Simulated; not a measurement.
Take Hf in the hcp (Mg type) structure (space group P6_3/mmc, No. 194; a = 3.2040 Å, c = 5.0726 Å; relaxed with 0.1 eV smearing) as the base. Axes: x lies along a and z along c of the hexagonal cell.

(Cell as relaxed with PBE.)

Levels (PAW): PBE (420 eV, no SOC); r2SCAN (500 eV, spin-orbit coupling left out).

Each level relaxes its own structure.

```csv
base,PBE,r2SCAN
volume per atom,22.55 Å³,22.36 Å³
lattice parameter a,3.204 Å,3.198 Å
band gap,zero,zero
```

The change: the cell is compressed by 1.40 % along x with no lateral relaxation; the atoms relax in the strained cell.

| quantity | PBE | r2SCAN |
|---|---|---|
| stress (xx, yy, zz, yz, xz, xy; compression positive) | (2.6, 1.1, 0.9, 0.0, 0.0, 0.0) GPa | (2.7, 1.1, 0.9, 0.0, 0.0, 0.0) GPa |
| energy relative to the base (free energy F) | +2.5 meV/atom | +2.6 meV/atom |
| shortest interatomic distance | 3.127 Å | 3.115 Å |
| largest internal atomic displacement | 0.010 Å | 0.011 Å |
| band gap | zero | zero |

PBE's shortest interatomic distance lies 0.012 Å above r2SCAN's (0.4 %); the two agree on the band gap. Neither level is exact; r2SCAN is the comparison here, not a measurement.

Whether these cells are dynamically stable was not tested. The final runs are not spin-polarised.
